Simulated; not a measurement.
Consider a (110) superlattice of 7 layers of ZnSe and 7 of CdS (both in the zinc blende type), in-plane lattice that of ZnSe; the cell holds Zn7Se7Cd7S7 (CdS held in this type, which need not be the stable form). Offsets are the edge of CdS less that of ZnSe.

Methods: PBE (plane waves to 420 eV, PAW); HSE06 (plane waves to 420 eV, PAW). Geometries and values that name no level are of the first. Spin–orbit coupling is left out; PBE gaps are too small against experiment. Its k-point mesh 6×4×1, Fermi–Dirac width 0.01 eV. HSE06 ran on meshes of its own (5×4×5); its edges and gaps are taken over the mesh and over extra points off it, mostly where PBE has its edges.

Question: Predict its period, gap and band alignment.

Answer: 
* **period**: 29.30 Å
* **in-plane lattice vector**: 4.054 Å
* **strain of bulk CdS held on this lattice, in plane and along the normal**: -3.25 %, then +3.29 %
* **PBE gap of the superlattice over the mesh and listed points off it**: 0.94 eV
* **valence offset, CdS less ZnSe (PBE)**: -0.26 eV
* **conduction offset, CdS less ZnSe (PBE)**: -0.43 eV
* **alignment (PBE)**: type II (staggered)
* **valence offset, CdS less ZnSe (HSE06 edges on the PBE line-up)**: -0.28 eV
* **conduction offset, CdS less ZnSe (HSE06 edges on the PBE line-up)**: -0.54 eV
* **alignment (HSE06 edges on the PBE line-up)**: type II (staggered)
